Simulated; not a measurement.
# Worked sum: formation energy of CdS (wurtzite, P6₃mc) from the elements

Subject: the formation energy of CdS (wurtzite, P6₃mc) from the elements. Reaction: S (Fddd) + Cd (hcp) → CdS (wurtzite). The sign is products less reactants. The value is per atom of the solid.

CdS (wurtzite, P6₃mc), 4 atoms in the cell, strained: lattice held at the given values. Conventional cell: a = 4.169 Å, b = 4.169 Å, c = 6.780 Å, α = 90.00°, β = 90.00°, γ = 120.00°.

Method: PAW, neutral cells at 0 K with nuclei at rest, on structures from PBE+D3(BJ). The program runs with its default PAW set. Other levels take these structures. The lattices are those relaxed with PBE+D3(BJ) or held as stated, so at other levels the solids can be strained, which adds to the spread. Larger cells are relaxed from a start prepared with the learned potential CHGNet, on a coarser mesh till forces fall under 0.03 eV/Å, which some starts already meet. A dispersion term (D3(BJ), or D4 for r2SCAN) was computed beside these levels and is taken off wherever the name lacks it. The PAW files were made for PBE and serve at the other functionals too. Space groups of crystals are read within 0.01 Å.

Total energies of the cells in eV, at zero smearing width. They compare only within one column; the weights balance every element.

| cell | atoms | weight | PBE | LDA |
|---|---|---|---|---|
| CdS (wurtzite) | 4 | +16 | -18315.65496 | -17977.20773 |
| S (Fddd) | 32 | −1 | -28864.72933 | -27823.41661 |
| Cd (hcp) | 2 | −16 | -16508.87739 | -16235.73333 |

PBE: 16 × (-18315.65496) − (-28864.72933) − 16 × (-16508.87739) = -43.712 eV; dividing by 64 atoms gives -0.68 eV/atom.

LDA: 16 × (-17977.20773) − (-27823.41661) − 16 × (-16235.73333) = -40.174 eV; dividing by 64 atoms gives -0.63 eV/atom.

What follows from the PBE value: A formula unit of CdS has 2 atoms, so it forms with -0.6830 × 2 = -1.366 eV, or -131.8 kJ/mol at 96.485 kJ/mol per eV.
